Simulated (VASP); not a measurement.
# GaN: stress against strain

GaN (zinc blende, F-43m, 11.355 Å³/atom and stress up to 0.06 GPa in the relaxed cell, cube axes along x, y and z) under a strain ε along a cube axis (axis z), the other axes held. PBEsol in VASP (plane waves, PAW), 600 eV, 12×12×12 Γ-centred mesh, Gaussian smearing 0.05 eV; ions are relaxed, or left where forces stay under 0.02 eV/Å, within the symmetry of each cell. Stress is positive for a compressed cell.

Here s stands for strain and y for stress zz.

```
strain (%)  stress zz (GPa)
----------  ---------------
-3.00                     ?
-1.50                  4.09
-1.00                  2.70
-0.50                  1.31
0.00                  -0.06
0.50                  -1.41
1.00                  -2.74
1.50                  -4.07
```

Fit y against s with a straight line, and predict the withheld value at s = -3.00.

Means: s 0, y -0.026. About the means, the sum of products is -19.040 and the sum of squares of s is 7.0000; the slope is their ratio. Least squares gives y = -0.026 - 2.7200·s. Residuals (row less fit): 0.036, 0.006, -0.024, -0.034, -0.024, 0.006, 0.036; standard error 0.032 (degrees of freedom: 5). The slope gives the elastic constant C11 = 272 ± 1 GPa (± standard error of the fit, which holds the terms cut off). At the withheld row, y = -0.026 - 2.7200 × (-3.0) = 8.134 GPa. The calculation gives 8.31 GPa, 0.176 GPa above the prediction (1.4 % of the range of y in the table). The row lies outside the fitted rows, so this is an extrapolation. From the scatter of the fitted rows alone, a prediction at this place has a standard error of 0.049 GPa, so the miss is 3.6 times that.

A polynomial of degree 2 through the 12 other runs of the series gives 8.32 there, so most of the miss is curvature that the fit leaves out. GaN is here a metastable form; wurtzite is the usual one. Rows are the converged runs of the series near zero and its far end, less any whose ions stayed unrelaxed beside relaxed ones; series whose fitted rows scatter by over a few per cent of the range, as at a crossing or softening among them, aren't shown in this form. Most that stay on the fit to the last digits aren't either.
